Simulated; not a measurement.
The parent structure is InSb in the zinc blende structure (space group F-43m, No. 216; a = 6.6350 Å). Axes: x, y, z lie along the cube axes.

Structures relaxed with PBE (PAW, no spin-orbit coupling), earlier PAW set.

Base:

Simulated powder pattern, Cu Kα1, λ = 1.54056 Å (kinematic, ideal powder, no thermal factors, no anomalous dispersion; the 10 strongest lines at most, above 2 %, up to 2θ = 90°):

```csv
2θ (°),I/Imax (%),hkl
23.20,100,(111)
38.34,80,(220)
45.29,50,(311)
55.34,14,(400)
60.80,20,(331)
69.33,27,(422)
74.21,15,(511)
82.10,8.5,(440)
86.76,15,(531)
```

After one change:

Simulated powder pattern, Cu Kα1, λ = 1.54056 Å (kinematic, ideal powder, no thermal factors, no anomalous dispersion; the 10 strongest lines at most, above 2 %, up to 2θ = 90°):

```
2θ (°)  I/Imax (%)
------  ----------
23.49          100
38.83           80
45.88           49
56.08           13
61.63           20
70.30           27
75.27           15
83.33          8.4
88.09           15
```

**Question.** What was done to the base?
A) strain tensor (xx, yy, zz, yz, xz, xy) = (+0.55, −2.20, +0.12, +1.11, −0.99, −0.14) %
B) strain tensor (xx, yy, zz, yz, xz, xy) = (+1.80, +0.80, +1.12, +0.46, +1.38, +0.01) %
C) isotropic strain −1.21 %
D) biaxial strain +1.22 %, plane normal [111], relaxed out of plane

**Answer.** C, isotropic strain −1.21 %. Its volume per atom is 35.20 Å³ against 36.51 Å³, and its space group is F-43m (No. 216).

Whether these cells are dynamically stable was not tested. All final runs are without spin polarisation.
